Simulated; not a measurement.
Consider a (0001) superlattice of 6 layers of InP and 6 of InAs (both in the wurtzite type), in-plane lattice that of InP strained by +3 %; the cell holds In12P6As6 (InP and InAs held in this type, which need not be the stable form).

Calculation: PBE (plane waves to 420 eV, PAW). Scalar-relativistic, without spin–orbit coupling; PBE gaps are too small against experiment. Its k-point mesh 9×9×1, Fermi–Dirac width 0.01 eV.

Task: Predict its period and gap.

Result: 
```
Item                                                                                     Value
-----------------------------------------------------------------------  ---------------------
period                                                                                 42.01 Å
in-plane lattice vector                                                                4.333 Å
strain of bulk InP held on this lattice, in plane and along the normal   +3.00 %, then -1.45 %
strain of bulk InAs held on this lattice, in plane and along the normal  -0.75 %, then +0.40 %
PBE gap of the superlattice over the mesh and listed points off it               under 0.05 eV
```
